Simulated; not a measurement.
**WC, response to strain**

Start from WC (space group P-6m2, No. 187; relaxed with 0.1 eV smearing).

```xyz
2
Lattice="2.8843 0.0000 0.0000 -1.4422 2.4979 0.0000 0.0000 0.0000 2.8115" Properties=species:S:1:pos:R:3 pbc="T T T"
W      0.0000     0.0000     0.0000
C      0.0000     1.6653     1.4058
```

Cartesian axes are those of the cell as printed.

Strains are applied to the cell and any free atomic positions relax.

Computed with LDA/PAW, spin-orbit coupling left out.

Candidates:
(a) uniaxial strain ε_xx = −2.00 %
(b) uniaxial strain ε_xx = −1.00 %
(c) uniaxial strain ε_xx = −1.50 %

Notes on the quantities. energy relative to the base: free energy F.

**Question.** Order them by energy relative to the base, highest first.

**Answer.** (a) uniaxial strain ε_xx = −2.00 % (+10 meV/atom), (c) uniaxial strain ε_xx = −1.50 % (+5.6 meV/atom), (b) uniaxial strain ε_xx = −1.00 % (+2.5 meV/atom)

No phonon test of stability was made. The final runs are not spin-polarised.
